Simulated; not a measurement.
```xyz
28
Lattice="4.1963 0.0000 0.0000 -2.0981 3.6341 0.0000 0.0000 0.0000 49.2735" Properties=species:S:1:pos:R:3 pbc="T T T"
Cd     0.0000     2.4227     0.0716
S      0.0000     2.4227     2.6314
Cd     2.0981     1.2114     3.4806
S      2.0981     1.2114     6.0480
Cd     0.0000     2.4227     6.8961
S      0.0000     2.4227     9.4633
Cd     2.0981     1.2114    10.3112
S      2.0981     1.2114    12.8784
Cd     0.0000     2.4227    13.7262
S      0.0000     2.4227    16.2935
Cd     2.0981     1.2114    17.1412
S      2.0981     1.2114    19.7085
Cd     0.0000     2.4227    20.5563
S      0.0000     2.4227    23.1237
Cd     2.0981     1.2114    23.9715
S      2.0981     1.2114    26.5389
Cd     0.0000     2.4227    27.3869
S      0.0000     2.4227    29.9546
Cd     2.0981     1.2114    30.8032
Se     2.0981     1.2114    33.4831
Cd     0.0000     2.4227    34.5179
Se     0.0000     2.4227    37.1889
Cd     2.0981     1.2114    38.2246
Se     2.0981     1.2114    40.8955
Cd     0.0000     2.4227    41.9315
Se     0.0000     2.4227    44.6024
Cd     2.0981     1.2114    45.6383
Se     2.0981     1.2114    48.3088
```

Methods: PBE (plane waves to 420 eV, PAW); r2SCAN (plane waves to 500 eV, PAW); HSE06 (plane waves to 420 eV, PAW). Geometries and values that name no level are of the first. No spin–orbit coupling; PBE gaps are too small against experiment. Its k-point mesh 9×9×1, Fermi–Dirac width 0.01 eV. HSE06 ran on meshes of its own (6×6×3); its edges and gaps are taken over the mesh and over extra points off it, mostly where PBE has its edges.

**Question.** This cell holds two materials in layers. Name them, and give its gap and band alignment.

**Answer.** A (0001) superlattice of 9 layers of CdS and 5 of CdSe (both in the wurtzite type), in-plane lattice that of CdS; the cell holds Cd14S9Se5. Offsets are the edge of CdSe less that of CdS.
The strain of bulk CdSe held on this lattice, in plane and along the normal is -4.26 %, then +3.60 % and the PBE gap of the superlattice over the mesh and listed points off it comes out as 0.48 eV. The slope of the mean potential energy in CdS comes out as +0.9 MV/cm × e, the slope of the mean potential energy in CdSe is -1.5 MV/cm × e and the r2SCAN gap of the superlattice over the mesh and listed points off it is 0.90 eV. The valence offset, CdSe less CdS (PBE) is +0.64 eV and the conduction offset, CdSe less CdS (PBE) is -0.05 eV. The valence offset, CdSe less CdS (HSE06 edges on the PBE line-up) is +0.71 eV and the conduction offset, CdSe less CdS (HSE06 edges on the PBE line-up) comes out as -0.07 eV.
